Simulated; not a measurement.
```yaml
crystal:
  lattice:
    - [3.11908, 0.00000, 0.00000]
    - [-1.55954, 2.70121, 0.00000]
    - [0.00000, 0.00000, 37.96864]
  atoms:
    - { symbol: Al, position: [0.00000, 0.00000, 0.99997] }
    - { symbol: N, position: [0.00000, 0.00000, 0.05009] }
    - { symbol: Al, position: [0.66667, 0.33333, 0.06630] }
    - { symbol: N, position: [0.66667, 0.33333, 0.11671] }
    - { symbol: Al, position: [0.33333, 0.66667, 0.13320] }
    - { symbol: N, position: [0.33333, 0.66667, 0.18360] }
    - { symbol: Al, position: [0.00000, 0.00000, 0.20007] }
    - { symbol: N, position: [0.00000, 0.00000, 0.25019] }
    - { symbol: Al, position: [0.33333, 0.66667, 0.26640] }
    - { symbol: N, position: [0.33333, 0.66667, 0.31681] }
    - { symbol: Al, position: [0.66667, 0.33333, 0.33330] }
    - { symbol: N, position: [0.66667, 0.33333, 0.38342] }
    - { symbol: Al, position: [0.33333, 0.66667, 0.39963] }
    - { symbol: N, position: [0.33333, 0.66667, 0.45004] }
    - { symbol: Al, position: [0.00000, 0.00000, 0.46653] }
    - { symbol: N, position: [0.00000, 0.00000, 0.51693] }
    - { symbol: Al, position: [0.66667, 0.33333, 0.53341] }
    - { symbol: N, position: [0.66667, 0.33333, 0.58353] }
    - { symbol: Al, position: [0.00000, 0.00000, 0.59974] }
    - { symbol: N, position: [0.00000, 0.00000, 0.65014] }
    - { symbol: Al, position: [0.33333, 0.66667, 0.66663] }
    - { symbol: N, position: [0.33333, 0.66667, 0.71675] }
    - { symbol: Al, position: [0.00000, 0.00000, 0.73296] }
    - { symbol: N, position: [0.00000, 0.00000, 0.78337] }
    - { symbol: Al, position: [0.66667, 0.33333, 0.79986] }
    - { symbol: N, position: [0.66667, 0.33333, 0.85026] }
    - { symbol: Al, position: [0.33333, 0.66667, 0.86674] }
    - { symbol: N, position: [0.33333, 0.66667, 0.91686] }
    - { symbol: Al, position: [0.66667, 0.33333, 0.93307] }
    - { symbol: N, position: [0.66667, 0.33333, 0.98348] }
```

The numbers are results of PBE (plane waves to 420 eV, PAW), not measurements. Spin–orbit coupling is left out; PBE gaps are too small against experiment. Its k-point mesh 9×9×1, Fermi–Dirac width 0.01 eV.

**Question.** Which polytype is this, and how does it compare with the cubic form?

**Answer.** AlN 15R (hcchc), stacking ACBABCBACABACBC, hexagonality 40 %, space group R3m (a stacking that need not occur in nature); -8.1 meV/atom against 3C, layer spacing over a = 0.8115 (ideal 0.8165).
